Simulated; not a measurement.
We look at the energy change from cell B to cell A (4 O replaced by F, in a slab cell with two atoms a plane). Reaction: cell B + 2 F2 (gas) → cell A + 2 O2 (gas). A negative value means that the right-hand side lies lower.

Cell A: a slab of SnO2 (rutile, P4₂/mnm) cut along (110), 48 atoms, rectangular cell of 6.48 × 6.83 Å (44.2 Å²), symmetry Pmma within 0.02 Å, 13.1 Å thick under 16 Å of vacuum, in-plane vectors held at the crystal's; planes from bottom to top: F2 | Sn4O4 | O2 × 2 | Sn4O4 | O2 × 2 | Sn4O4 | O2 × 2 | Sn4O4 | F2; added, foreign or displaced atoms, above the top plane and below the bottom plane: four times F bound to 2 Sn at 2.15 Å; spin state with PBE: run without spin, k-point mesh 4×3×1.
```xyz
48
Lattice="6.4765 0.0000 0.0000 0.0000 6.8266 0.0000 0.0000 0.0000 28.8890" Properties=species:S:1:pos:R:3 pbc="T T T"
Sn     1.6191     0.0000     9.2935
Sn     0.0000     3.4133     9.3074
O      1.6191     4.7784     9.0484
O      1.6191     2.0481     9.0484
F      0.0000     0.0000     7.8861
O      0.0000     0.0000    10.5885
Sn     1.6191     3.4133    12.7418
Sn     0.0000     0.0000    12.7243
O      1.6191     1.3210    12.6956
O      1.6191     5.5056    12.6956
O      0.0000     3.4133    11.3877
O      0.0000     3.4133    14.0663
Sn     1.6191     0.0000    16.1472
Sn     0.0000     3.4133    16.1647
O      1.6191     4.7342    16.1934
O      1.6191     2.0923    16.1934
O      0.0000     0.0000    14.8227
O      0.0000     0.0000    17.5014
Sn     1.6191     3.4133    19.5955
Sn     0.0000     6.8266    19.5816
O      1.6191     1.3651    19.8406
O      1.6191     5.4614    19.8406
O      0.0000     3.4133    18.3005
F      0.0000     3.4133    21.0029
Sn     4.8574     0.0000     9.2935
Sn     3.2383     3.4133     9.3074
O      4.8574     4.7784     9.0484
O      4.8574     2.0481     9.0484
F      3.2383     0.0000     7.8861
O      3.2383     0.0000    10.5885
Sn     4.8574     3.4133    12.7418
Sn     3.2383     0.0000    12.7243
O      4.8574     1.3210    12.6956
O      4.8574     5.5056    12.6956
O      3.2383     3.4133    11.3877
O      3.2383     3.4133    14.0663
Sn     4.8574     0.0000    16.1472
Sn     3.2383     3.4133    16.1647
O      4.8574     4.7342    16.1934
O      4.8574     2.0923    16.1934
O      3.2383     0.0000    14.8227
O      3.2383     0.0000    17.5014
Sn     4.8574     3.4133    19.5955
Sn     3.2383     6.8266    19.5816
O      4.8574     1.3651    19.8406
O      4.8574     5.4614    19.8406
O      3.2383     3.4133    18.3005
F      3.2383     3.4133    21.0029
```

Cell B: a slab of SnO2 (rutile, P4₂/mnm) cut along (110), 48 atoms, rectangular cell of 6.48 × 6.83 Å (44.2 Å²), symmetry Pmma within 0.02 Å, 13.1 Å thick under 16 Å of vacuum, in-plane vectors held at the crystal's; planes from bottom to top: (O2 | Sn4O4 | O2) × 4; all atoms within 0.5 Å of the crystal's sites, in a cell too small to show a reconstruction; spin state with PBE: run without spin, k-point mesh 4×3×1.
```xyz
48
Lattice="6.4765 0.0000 0.0000 0.0000 6.8266 0.0000 0.0000 0.0000 28.8890" Properties=species:S:1:pos:R:3 pbc="T T T"
Sn     1.6191     0.0000     9.0891
Sn     0.0000     3.4133     9.4885
O      1.6191     4.6765     9.1794
O      1.6191     2.1501     9.1794
O      0.0000     0.0000     7.9052
O      0.0000     0.0000    10.5572
Sn     1.6191     3.4133    12.8668
Sn     0.0000     0.0000    12.6089
O      1.6191     1.3335    12.7172
O      1.6191     5.4931    12.7172
O      0.0000     3.4133    11.5041
O      0.0000     3.4133    14.1506
Sn     1.6191     0.0000    16.0222
Sn     0.0000     3.4133    16.2802
O      1.6191     4.7468    16.1719
O      1.6191     2.0798    16.1719
O      0.0000     0.0000    14.7384
O      0.0000     0.0000    17.3849
Sn     1.6191     3.4133    19.7999
Sn     0.0000     6.8266    19.4005
O      1.6191     1.2632    19.7096
O      1.6191     5.5634    19.7096
O      0.0000     3.4133    18.3319
O      0.0000     3.4133    20.9838
Sn     4.8574     0.0000     9.0891
Sn     3.2383     3.4133     9.4885
O      4.8574     4.6765     9.1794
O      4.8574     2.1501     9.1794
O      3.2383     0.0000     7.9052
O      3.2383     0.0000    10.5572
Sn     4.8574     3.4133    12.8668
Sn     3.2383     0.0000    12.6089
O      4.8574     1.3335    12.7172
O      4.8574     5.4931    12.7172
O      3.2383     3.4133    11.5041
O      3.2383     3.4133    14.1506
Sn     4.8574     0.0000    16.0222
Sn     3.2383     3.4133    16.2802
O      4.8574     4.7468    16.1719
O      4.8574     2.0798    16.1719
O      3.2383     0.0000    14.7384
O      3.2383     0.0000    17.3849
Sn     4.8574     3.4133    19.7999
Sn     3.2383     6.8266    19.4005
O      4.8574     1.2632    19.7096
O      4.8574     5.5634    19.7096
O      3.2383     3.4133    18.3319
O      3.2383     3.4133    20.9838
```

Reference: an isolated O2 molecule (triplet) in a box of 11 × 11 × 13 Å.

Reference: an isolated F2 molecule (singlet) in a box of 11 × 11 × 13 Å.

Computed with an electronic-structure code (plane waves, PAW), the program's default PAW set, cutoff 420 eV, 500 eV for r2SCAN. The structures are at rest with PBE, within the held lattices; other levels are single points on them. HSE06 runs on coarser k-point meshes, mended by the PBE difference between the two meshes. Neutral cells; Fermi-Dirac smearing of at most 0.05 eV in the solids, energies taken to zero width. The lattices are those relaxed with PBE, so at other levels the solids can be strained, which adds to the spread. Larger cells are relaxed from a start prepared with the learned potential CHGNet, on a coarser mesh till forces fall under 0.03 eV/Å, which some starts already meet. A dispersion term (D3(BJ), or D4 for r2SCAN) was computed beside these levels and is taken off wherever the name lacks it. The PAW files were made for PBE and serve at the other functionals too. Space groups of crystals are read within 0.01 Å. Nuclei at rest; no vibrational terms. The structures are the rest points that the relaxations reached, not proven lowest. Spin-orbit coupling is left out. No correction for cell size.

Q: What value does PBE give?

A: -5.41 eV, for cell B + 2 F2 (gas) → cell A + 2 O2 (gas).

Q: List the value at the remaining levels and say how far they part.

A: 
```csv
Functional,value (eV),less PBE
r2SCAN,-5.02,0.39
HSE06,-4.83,0.58
```

The levels shown span 0.58 eV, from PBE (-5.41) to HSE06 (-4.83).

The program is a first-principles code.
